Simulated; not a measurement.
The parent structure is CdTe in the zinc blende structure (space group F-43m, No. 216; a = 6.409 Å). Axes: x, y, z lie along the cube axes.

Structures relaxed with LDA, spin-orbit coupling left out.

Base:

Simulated powder pattern, Cu Kα1, λ = 1.54056 Å (kinematic, ideal powder, no thermal factors, no anomalous dispersion; the 14 strongest lines at most, above 2 %, up to 2θ = 90°):

| 2θ (°) | I/Imax (%) | hkl |
|---|---|---|
| 24.03 | 100 | (111) |
| 39.75 | 79 | (220) |
| 46.99 | 48 | (311) |
| 57.47 | 13 | (400) |
| 63.19 | 19 | (331) |
| 72.15 | 26 | (422) |
| 77.30 | 14 | (333) |
| 85.67 | 8.4 | (440) |

Modification: tensile biaxial strain of 2.08 % in the plane normal to [1 -1 1], as in epitaxy on a mismatched substrate; the out-of-plane cell vector and the atoms relax.

After the change:

Simulated powder pattern, Cu Kα1, λ = 1.54056 Å (kinematic, ideal powder, no thermal factors, no anomalous dispersion; the 14 strongest lines at most, above 2 %, up to 2θ = 90°):

```json
[
 {"2θ (°)": "23.64", "I/Imax (%)": "100", "hkl": "(111)"},
 {"2θ (°)": "24.46", "I/Imax (%)": "35", "hkl": "(1 -1 1)"},
 {"2θ (°)": "38.91", "I/Imax (%)": "55", "hkl": "(220)"},
 {"2θ (°)": "39.96", "I/Imax (%)": "51", "hkl": "(202)"},
 {"2θ (°)": "46.03", "I/Imax (%)": "16", "hkl": "(131)"},
 {"2θ (°)": "46.49", "I/Imax (%)": "36", "hkl": "(311)"},
 {"2θ (°)": "47.41", "I/Imax (%)": "13", "hkl": "(3 -1 1)"},
 {"2θ (°)": "57.00", "I/Imax (%)": "18", "hkl": "(400)"},
 {"2θ (°)": "61.81", "I/Imax (%)": "13", "hkl": "(331)"},
 {"2θ (°)": "64.06", "I/Imax (%)": "7.5", "hkl": "(3 -1 3)"},
 {"2θ (°)": "70.46", "I/Imax (%)": "9.2", "hkl": "(242)"},
 {"2θ (°)": "71.16", "I/Imax (%)": "18", "hkl": "(422)"},
 {"2θ (°)": "73.27", "I/Imax (%)": "8.1", "hkl": "(4 -2 2)"},
 {"2θ (°)": "75.83", "I/Imax (%)": "8.2", "hkl": "(333)"}
]
```

The indices refer to the base's conventional cell; one index is shown for lines that coincide. The space group is now R3m (No. 160).

No phonon test of stability was made.
